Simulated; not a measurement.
## What biaxial strain +2.46 %, plane normal [110], relaxed out of plane does to C

The reference is C in the diamond structure (space group Fd-3m, No. 227; a = 3.572 Å). Axes: x, y, z lie along the cube axes.

The change: biaxial strain +2.46 %, plane normal [110], relaxed out of plane (Cartesian); in-plane vectors clamped, the third vector and the atoms free.

Calculations: plane-wave PAW DFT at the PBE level (unnamed code 420 eV), no SOC, earlier PAW set. Settings: 16×16×16 k-points, 0.05 eV Fermi–Dirac smearing.

| quantity | base | changed | shift |
|---|---|---|---|
| volume per atom | 5.70 Å³ | 5.96 Å³ | +0.267 Å³ |
| space group | Fd-3m (No. 227) | Imma (No. 74) | – |
| shortest interatomic distance | 1.547 Å | 1.557 Å | +0.010 Å |
| energy relative to the base (free energy F) | 0 meV/atom | +25 meV/atom | +25 meV/atom |
| pressure (mean of the normal stresses, compression positive) | 0.0 kbar | -179.0 kbar | -179.0 kbar |
| band gap | 4.13 eV | 3.85 eV | -0.28 eV |
| gap character | – | indirect, Γ → Γ–T (74 % along) | – |
| smallest direct gap | 5.58 eV | 4.93 eV | -0.65 eV |
| electron mass | 1.7 mₑ along k, 0.29 mₑ across (off the special points) | 1.6 mₑ along k, 0.29 mₑ across (off the special points) | – |
| valence-band top at Γ (three highest levels, from the VBM) | 0.00, 0.00, 0.00 eV | 0.00, -0.02, -0.23 eV | – |
| out-of-plane strain | – | -0.28 % | – |
| ratio −ε⊥/ε∥ | – | 0.11 | – |

Final structure (turned so that z lies along the plane normal):

```
CELL_PARAMETERS angstrom
      0.00000     0.00000    -2.51840
     -1.29382     1.82974    -1.25920
      1.29382     1.82974    -1.25920
ATOMIC_POSITIONS crystal
  C  0.50002 0.49998 0.49998
  C  0.74998 0.75002 0.75002
```

Cost of the whole job for the changed cell (relaxation, final SCF and bands): very roughly 2.4 core-minutes.

A biaxial case was relaxed in a doubled cell and then solved in the primitive one. Masses are band curvatures over ±0.01 Å⁻¹ around the edge. Along k means along the line from Γ to the band edge. Whether these cells are dynamically stable was not tested. k-point labels follow each cell's own Brillouin zone.
